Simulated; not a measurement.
Worked example: zone-centre phonon calculation of YbSi2 (I4_1/amd, 6 atoms in the cell).

Level of theory: LDA (PW92), PAW files made with PBE (plane waves).

```
YbSi2
1.0
   -2.10866     2.10866     6.77742
    2.10866    -2.10866     6.77742
    2.10866     2.10866    -6.77742
Yb Si
2 4
Direct
  0.25000   0.75000   0.50000
  0.50000   0.50000   0.00000
  0.08417   0.08417   0.00000
  0.83417   0.33417   0.50000
  0.66583   0.16583   0.50000
  0.91583   0.91583   0.00000
```

Reference input (self-consistent single point, DFT, PBEsol, plane waves, PAW files made with PBE): kpoints.mp_grid.grid = 7 7 7; hamiltonian.xc = pbesol; hamiltonian.pseudopotentials = {kind: paw} (the program's default PAW files); scf.occupations.method = gaussian; scf.occupations.width = 0.2 eV. This run's input differs from it in these lines:

Input:
```diff
@@ -15,3 +15,3 @@
 hamiltonian:
-  xc: pbesol
+  xc: lda
   pseudopotentials: { paw: { folder: ./paw }, kind: paw }
@@ -19,6 +19,4 @@
   occupations: { method: gaussian, width: 0.2 }
-output:
-  forces: true
-  eigenvalues: true
-  stress: true
+phonons:
+  method: dfpt
```

Log, with long lists cut:

```
SCF iter   1: F=—  HF=-29559.794375 eV  |F-HF|=—  |Δ(HF+E_count)|=         —  Δρ=3.92e-2  dr2=2.40e0  ethr=3.10e-3  ⟨swp⟩=9.3  Hψ=14499  notcnv=0
all-band conjugate gradients solve this SCF's bands
preconditioner: auto → Kerker (q_TF=auto, 2.455 Å⁻¹)
SCF iter   2: F=—  HF=-29559.593114 eV  |F-HF|=—  |Δ(HF+E_count)|=   2.01e-1  Δρ=2.40e-2  dr2=9.64e-1  ethr=3.10e-3  ⟨swp⟩=1.2  Hψ=3030  notcnv=0  defer=2
   [... lines left out ...]
SCF iter  10: F=—  HF=-29559.462831 eV  |F-HF|=—  |Δ(HF+E_count)|=   1.90e-8  Δρ=2.34e-6  dr2=6.29e-9  ethr=8.55e-11  ⟨swp⟩=3.1  Hψ=5780  notcnv=0  defer=71
SCF iter  11: F=—  HF=-29559.462831 eV  |F-HF|=—  |Δ(HF+E_count)|=  9.06e-10  Δρ=7.22e-7  dr2=7.83e-10  ethr=9.83e-12  ⟨swp⟩=2.0  Hψ=3890  notcnv=0  defer=71
SCF iter  12: F=—  HF=-29559.462831 eV  |F-HF|=—  |Δ(HF+E_count)|=  1.42e-10  Δρ=1.05e-7  dr2=1.01e-11  ethr=1.22e-12  ⟨swp⟩=2.3  Hψ=4053  notcnv=0  defer=71
SCF iter  13: F=-29559.462831 eV  HF=-29559.462831 eV  |F-HF|=1.09e-11  |Δ(HF+E_count)|=  3.64e-12  Δρ=1.75e-8  dr2=3.10e-13  ethr=1.00e-12  ⟨swp⟩=18.6  Hψ=21149  notcnv=0
SCF 1 converged in 13 iterations: F = -29559.462831 eV  dr2 = 3.10e-13
DFPT response loops at Γ: preconditioner auto → Kerker (q_TF=auto, 2.455 Å⁻¹) (partly filled bands, converged f_vac=0.000) …
Free energy (F): -29559.462831 eV
Internal energy: -29559.421377 eV  (E = F + TS)
E sigma→0 (E₀):  -29559.442104 eV
Entropy (-TS):   -0.041454 eV (-6.909 meV/atom)
Fermi energy:    10.978271 eV
--- Phonons (Γ-DFPT): 5 representative perturbations + reference, on 64 of 343 k-points (Σ response iterations 20) ---
  k mesh reduced under 4 symmetry operations, with k and −k counted as one. Each operation leaves every solved displacement unchanged or reverses it
  ASR residual: 4.751e-5 → 0.000e0 eV/Å²; symmetrization residual: 3.372e-6 eV/Å²
  ASR residual per site (eV/Å²): 4.75e-5 4.75e-5 3.09e-6 3.09e-6 3.09e-6 3.09e-6
  Γ frequencies (cm⁻¹): 0.00 0.00 0.00 68.89 68.89 75.26 84.06 84.06 95.33 95.33 144.27 162.64 162.64 285.48 396.63 396.63 427.07 471.12
  non-analytic LO–TO correction: not included (Born effective charges unavailable; polar crystals: no LO–TO splitting at Γ)
```

The run converged in 13 iterations. 

Summary of the result:
```
Item                                                                                                                           Result
--------------------------------------------------------  ---------------------------------------------------------------------------
Free energy E − TS (on the zero of these files)                                                                        -29559.4628 eV
Fermi level (on the code's own zero)                                                                                         10.98 eV
Zone-centre frequencies (cm⁻¹; negative means imaginary)  0, 0, 0, 69, 69, 75, 84, 84, 95, 95, 144, 163, 163, 285, 397, 397, 427, 471
```

The starting cell comes from a database of computed structures (which also holds hypothetical and non-ambient phases and stackings), without a prior relaxation at this level. Spin polarisation is off.

Cost on one core of a shared machine: roughly 6 min.
